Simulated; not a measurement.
## LiCl, pressure series

Base system: LiCl in the rock salt structure (space group Fm-3m, No. 225; a = 5.1504 Å).

Cell and atoms are relaxed at each pressure.

Calculations: plane-wave PAW DFT at the PBE level (unnamed code 420 eV), no spin-orbit coupling.

```json
[
 {"change": "base", "gap character": "direct at Γ", "shortest interatomic distance": "2.575 Å"},
 {"change": "pressure −2 GPa", "gap character": "direct at Γ", "shortest interatomic distance": "2.639 Å"},
 {"change": "pressure −1 GPa", "gap character": "direct at Γ", "shortest interatomic distance": "2.604 Å"},
 {"change": "pressure 1.8 GPa", "gap character": "direct at Γ", "shortest interatomic distance": "2.532 Å"},
 {"change": "pressure 4.2 GPa", "gap character": "indirect, Γ → L", "shortest interatomic distance": "2.486 Å"},
 {"change": "pressure 9 GPa", "gap character": "indirect, K–Γ (78 % along) → L", "shortest interatomic distance": "2.418 Å"},
 {"change": "pressure 18 GPa", "gap character": "indirect, K–Γ (79 % along) → L", "shortest interatomic distance": "2.332 Å"},
 {"change": "pressure 30 GPa", "gap character": "indirect, K–Γ (80 % along) → L", "shortest interatomic distance": "2.254 Å"},
 {"change": "pressure 45 GPa", "gap character": "indirect, a point along ⟨110⟩, about 0.4 Å⁻¹ from Γ → X", "shortest interatomic distance": "2.185 Å"},
 {"change": "pressure 60 GPa", "gap character": "___", "shortest interatomic distance": "___"}
]
```

Task: Fill in the withheld entries from the trend.

Result: 
- pressure 60 GPa, gap character: indirect, K–Γ (76 % along) → X
- pressure 60 GPa, shortest interatomic distance: 2.133 Å

Load acts through the strain it causes; cell and atoms are relaxed under it. Whether these cells are dynamically stable was not tested. Competing high-pressure phases were not computed.
